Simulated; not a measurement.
Most stable of the computed structures of the (111)B surface of zinc-blende CdTe (Te plane on top) against the chemical potentials. Δμ(H) counts from half an H2 molecule at 0 K; Δμ(Cd) runs from -0.93 eV (Te-rich) to 0 (Cd-rich), a span set by the bulk's formation energy. Candidates: 2x2 Cd adatom at T1 [spin, 0.4 μB a cell]; 2x2 Te adatom at T1; 2x2 Cd adatom at H3; 2x2 with 2 H on 4 top atoms; 2x2 with 1 H on 4 top atoms [spin start, no net moment]; 2x2 cell from a buckled start; relaxed from the ideal Te-terminated 1x1; 2x2 Te vacancy [spin start, no net moment]; 2x2 with 3 H on 4 top atoms [spin start, no net moment]; H on every top atom (the H atoms on top differ in height by 0.8 Å); Te trimer, 2x2 (like top atoms buckled by 1.1 Å); 2x2 Te adatom at T4 (1 Te–Te bonds formed; 1 Cd–Te bonds broke); 2x2 Te adatom at H3; Cd trimer, 2x2 (2 Cd–Te bonds formed; like top atoms buckled by 1.1 Å); 2x2 Cd adatom at T4. Reservoirs: Cd: hcp Cd, Te: trigonal Te. These are constructed structures in small cells; real faces may alloy, dewet or reconstruct in larger ones, and not all known structures of the face are among them. Slabs of about 16 Å with all that they carry, Fermi-Dirac smearing of 0.025 eV. Bottom of the slabs: H caps. Relaxed from the named starts with such symmetry as they have, on meshes of like density; energies extrapolated to zero smearing; no spin-orbit coupling, no U. Spin-polarised runs, if any, are marked in brackets, and their order is one that fits the cell; the others ran without spin.

Calculation: PBE (plane waves to 420 eV, PAW).

```
Δμ(H) (eV)            Δμ(Cd) = -0.93 eV            Δμ(Cd) = -0.70 eV  Δμ(Cd) = -0.46 eV  Δμ(Cd) = -0.23 eV  Δμ(Cd) = 0.00 eV
----------  ---------------------------  ---------------------------  -----------------  -----------------  ----------------
-2.0                     2x2 Te vacancy               2x2 Te vacancy     2x2 Te vacancy     2x2 Te vacancy    2x2 Te vacancy
-1.5                     2x2 Te vacancy               2x2 Te vacancy     2x2 Te vacancy     2x2 Te vacancy    2x2 Te vacancy
-1.0                     2x2 Te vacancy               2x2 Te vacancy     2x2 Te vacancy     2x2 Te vacancy    2x2 Te vacancy
-0.5                     2x2 Te vacancy               2x2 Te vacancy     2x2 Te vacancy     2x2 Te vacancy    2x2 Te vacancy
0.0         2x2 with 2 H on 4 top atoms  2x2 with 2 H on 4 top atoms     2x2 Te vacancy     2x2 Te vacancy        (withheld)
```

Q: One entry is withheld; supply it.

A: 
- 0.0, Δμ(Cd) = 0.00 eV: 2x2 Te vacancy
